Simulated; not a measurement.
Start of a relaxation of fcc Al (1 1 0) on zinc-blende GaAs (1 1 0) (film strained to the substrate, faces as cut), prepared with a machine-learned potential:

```xyz
32
Lattice="4.0628 0.0000 0.0192 4.0628 5.7457 0.0277 -0.2012 1.9585 28.3680" Properties=species:S:1:pos:R:3 pbc="T T T"
As     2.7850     1.0795     0.9657
As     4.8509     4.0538     3.0154
As     2.9003     1.2406     5.0731
As     4.9810     4.1285     7.1150
As     2.9375     1.2612     9.1554
As     4.8922     4.0946    11.1964
As     2.7551     1.1756    13.2491
As     4.6947     3.9776    15.2650
Ga     6.8720     5.4538     3.1728
Ga     4.7751     2.5910     1.0726
Ga     6.9981     5.5938     7.1666
Ga     4.9084     2.6588     5.1015
Ga     6.8960     5.5222    11.1926
Ga     4.9486     2.7239     9.1372
Ga     6.6950     5.4778    15.2319
Ga     4.7761     2.5856    13.1747
Al     6.1644     4.3670    18.7839
Al     6.1336     7.2657    18.7756
Al     4.1152     5.8691    17.4373
Al     4.1394     2.9017    17.4360
Al     6.1268     7.1654    21.6243
Al     2.0504     4.3093    21.6013
Al     4.0983     2.8837    20.2825
Al     4.0977     5.7472    20.2622
Al     2.0714     4.2942    24.4167
Al     6.1024     7.1876    24.4854
Al     4.0898     5.7358    23.1093
Al     4.0821     2.8552    23.0912
Al     6.1424     7.2997    27.3768
Al     2.0120     4.5039    27.1727
Al     4.1233     2.9346    25.9249
Al     4.0496     5.8695    25.9458
```

Method: PBE (plane waves to 420 eV, PAW). No spin–orbit coupling; the runs are not spin-polarised. Its k-point mesh 9×6×1, Fermi–Dirac width 0.05 eV.

Held fixed: cell quantities a, b, gamma; free forces relaxed under 0.04 eV/Å.

### Question
What does it relax into, and how much energy is released?

### Answer
The energy falls by 0.716 eV, and the end has space group P1.

```xyz
32
Lattice="4.0628 0.0000 0.0218 4.0630 5.7455 -0.0227 -0.1843 1.6964 28.6139" Properties=species:S:1:pos:R:3 pbc="T T T"
As     2.9926     0.6266     1.1405
As     4.9649     3.5167     3.1188
As     2.9334     0.6563     5.1759
As     4.9537     3.5444     7.1826
As     2.9104     0.6879     9.2390
As     4.9345     3.5765    11.2482
As     2.8795     0.7217    13.2988
As     4.9561     3.6034    15.2912
Ga     6.9985     4.9340     3.1491
Ga     5.0348     2.1430     1.0437
Ga     6.9851     4.9796     7.1963
Ga     4.9646     2.0866     5.1619
Ga     6.9661     5.0059    11.2569
Ga     4.9420     2.1230     9.2259
Ga     6.9973     5.1267    15.3718
Ga     4.9127     2.1392    13.2762
Al     6.0455     4.5421    18.9033
Al     6.0666     7.4418    18.9194
Al     3.9651     6.0082    17.5908
Al     4.1044     3.0241    17.5795
Al     6.0360     7.4610    21.7778
Al     1.9893     4.5918    21.7511
Al     4.0237     3.1482    20.4283
Al     4.0055     6.0083    20.3967
Al     1.9617     4.6122    24.5952
Al     6.0394     7.4821    24.5793
Al     4.0128     6.0356    23.2191
Al     3.9989     3.1800    23.2520
Al     6.1004     7.4105    27.4361
Al     1.8946     4.6520    27.3933
Al     3.9871     3.1723    26.1299
Al     4.0025     6.0629    26.0677
```
